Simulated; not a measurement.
Consider a periodic stack without vacuum, rock-salt TiC (1 1 1) on corundum (0 0 1) (film strained to the substrate, started from cuts of the bulks and a machine-learned relaxation; slabs Al36O54 and C28Ti28, both on their bulk formulas): substrate slab Al36O54, film C28Ti28, surface cells [[-1, 1], [-2, -1]] and [[-2, 3], [-3, 1]], film strained by +2.7 and +2.7 %, outermost planes Al/Al and C/Ti as cut. Its start:

```
CELL_PARAMETERS angstrom
      8.32900    -0.00002    -0.00578
      4.16449     7.21303    -0.03809
     -5.22322    -2.72962    24.65624
ATOMIC_POSITIONS crystal
  Al 0.71768 0.69143 0.11218
  Al 0.38576 0.35536 0.10927
  Al 0.05777 0.02102 0.11061
  Al 0.73984 0.31871 0.05986
  Al 0.34739 0.98104 0.05114
  Al 0.01270 0.71372 0.07035
  Al 0.05372 0.36217 0.10026
  Al 0.69548 0.02444 0.09859
  Al 0.39315 0.66850 0.09931
  Al 0.75228 0.38255 0.18814
  Al 0.41146 0.05548 0.18773
  Al 0.08930 0.71993 0.18927
  O  0.49215 0.42571 0.06163
  O  0.11048 0.13066 0.06181
  O  0.76895 0.79603 0.05807
  O  0.82544 0.47296 0.06026
  O  0.45461 0.12794 0.06067
  O  0.16690 0.78445 0.05596
  O  0.93775 0.27060 0.14142
  O  0.63062 0.93579 0.14983
  O  0.30547 0.59675 0.14855
  O  0.27022 0.27217 0.14929
  O  0.96710 0.88847 0.13634
  O  0.61303 0.59799 0.14986
  O  0.96561 0.58114 0.15009
  O  0.63381 0.23587 0.14919
  O  0.30062 0.91407 0.14604
  O  0.14901 0.46227 0.06197
  O  0.82582 0.07668 0.05959
  O  0.49808 0.74647 0.06105
  Al 0.79495 0.43595 0.29885
  Al 0.46422 0.09752 0.29860
  Al 0.13316 0.76527 0.29916
  Al 0.09491 0.40234 0.20997
  Al 0.74496 0.06716 0.21054
  Al 0.43188 0.72428 0.20812
  Al 0.78805 0.75702 0.27638
  Al 0.45552 0.42436 0.27786
  Al 0.12010 0.08910 0.27571
  Al 0.15817 0.45752 0.36372
  Al 0.82698 0.12545 0.36634
  Al 0.49340 0.79362 0.36727
  O  0.87418 0.50846 0.23775
  O  0.53091 0.18103 0.23908
  O  0.20895 0.84463 0.23643
  O  0.87771 0.19201 0.23483
  O  0.54095 0.87072 0.23791
  O  0.21070 0.54011 0.23914
  O  0.70358 0.67930 0.32696
  O  0.37091 0.34275 0.32620
  O  0.03916 0.00938 0.32665
  O  0.01326 0.67237 0.32559
  O  0.68198 0.33786 0.32680
  O  0.34658 0.00494 0.32660
  O  0.04060 0.31343 0.32534
  O  0.71015 0.98111 0.32671
  O  0.37854 0.64848 0.32731
  O  0.57117 0.50477 0.23861
  O  0.22608 0.17695 0.23603
  O  0.90020 0.84454 0.23689
  Al 0.20312 0.49903 0.46763
  Al 0.87247 0.16792 0.47328
  Al 0.54020 0.83583 0.47605
  Al 0.83532 0.80194 0.38710
  Al 0.50323 0.46652 0.38798
  Al 0.16741 0.13371 0.38678
  Al 0.86427 0.49913 0.46157
  Al 0.53448 0.16008 0.46151
  Al 0.20319 0.83057 0.46150
  Al 0.90850 0.85329 0.52963
  Al 0.55950 0.51552 0.52974
  Al 0.22194 0.20208 0.52964
  O  0.27923 0.58566 0.41387
  O  0.94662 0.25112 0.41620
  O  0.61546 0.91823 0.41736
  O  0.28686 0.27093 0.41376
  O  0.95413 0.94086 0.41616
  O  0.62080 0.60684 0.41748
  O  0.78072 0.40515 0.50681
  O  0.44402 0.07524 0.50679
  O  0.11377 0.73377 0.49966
  O  0.09829 0.40870 0.49982
  O  0.76879 0.07523 0.50679
  O  0.43568 0.73844 0.50678
  O  0.78078 0.73008 0.50685
  O  0.43926 0.39291 0.49955
  O  0.11092 0.06320 0.50688
  O  0.97302 0.57740 0.41369
  O  0.64378 0.24352 0.41626
  O  0.30939 0.91316 0.41737
  C  0.15509 0.37693 0.60710
  C  0.08661 0.84077 0.60624
  C  0.26080 0.79114 0.62270
  C  0.60731 0.89806 0.63196
  C  0.04901 0.55124 0.62271
  C  0.54899 0.44654 0.60681
  C  0.50001 0.34055 0.62269
  C  0.83744 0.69178 0.72276
  C  0.54883 0.55560 0.72636
  C  0.97922 0.26694 0.72236
  C  0.26772 0.41432 0.72632
  C  0.69724 0.12524 0.72270
  C  0.40383 0.98506 0.72263
  C  0.12640 0.83665 0.72616
  C  0.50143 0.21208 0.82544
  C  0.21339 0.07193 0.82643
  C  0.64351 0.78484 0.82578
  C  0.92859 0.92660 0.82632
  C  0.35745 0.64293 0.82668
  C  0.07077 0.49847 0.82641
  C  0.78665 0.35551 0.82655
  C  0.16274 0.73360 0.93001
  C  0.87975 0.58425 0.93086
  C  0.30313 0.30643 0.92786
  C  0.59015 0.44479 0.92856
  C  0.01958 0.15916 0.93159
  C  0.73809 0.01409 0.93032
  C  0.45417 0.87215 0.92892
  Ti 0.02091 0.44006 0.68551
  Ti 0.71811 0.30990 0.68547
  Ti 0.15179 0.00752 0.68546
  Ti 0.46059 0.14883 0.67140
  Ti 0.85912 0.84241 0.67183
  Ti 0.55357 0.74981 0.67170
  Ti 0.29457 0.58337 0.67971
  Ti 0.66957 0.95503 0.77584
  Ti 0.38632 0.81132 0.77842
  Ti 0.80761 0.53359 0.77797
  Ti 0.09809 0.67288 0.77827
  Ti 0.52553 0.38418 0.77844
  Ti 0.24772 0.24061 0.77801
  Ti 0.95474 0.09333 0.77781
  Ti 0.32742 0.47426 0.87429
  Ti 0.04183 0.32742 0.87327
  Ti 0.47853 0.03800 0.87371
  Ti 0.75876 0.18239 0.87459
  Ti 0.18615 0.90017 0.87478
  Ti 0.90307 0.75891 0.87493
  Ti 0.61763 0.61159 0.87464
  Ti 0.99254 0.98689 0.97668
  Ti 0.71565 0.83337 0.97105
  Ti 0.13441 0.55479 0.96905
  Ti 0.41651 0.70575 0.96915
  Ti 0.83833 0.40911 0.97108
  Ti 0.55688 0.27070 0.96671
  Ti 0.27926 0.12819 0.96580
```

The start was prepared with a machine-learned potential and then 24 earlier steps of this PBE relaxation, so it is already partly relaxed, and the result is one local minimum, with the in-plane cell held and forces under 0.04 eV/Å; the film can end far from its bulk form.

These are PBE (plane waves to 420 eV, PAW) values and carry that method's errors. No spin–orbit coupling; the runs are not spin-polarised; PBE gaps are too small against experiment. Its k-point mesh 4×4×1, Fermi–Dirac width 0.05 eV.

Q: Predict the relaxed interface.

A: 
- period: 24.64 Å
- heights between the nearest atoms of the two slabs at the two interfaces: 1.87 and 1.85 Å
- Al–Ti contacts across the interfaces within 1.22 times the sum of covalent radii: 9, mean 2.91 Å
- O–Ti contacts across the interfaces within 1.22 times the sum of covalent radii: 9, mean 2.47 Å
- Al–C contacts across the interfaces within 1.22 times the sum of covalent radii: 3, mean 2.16 Å
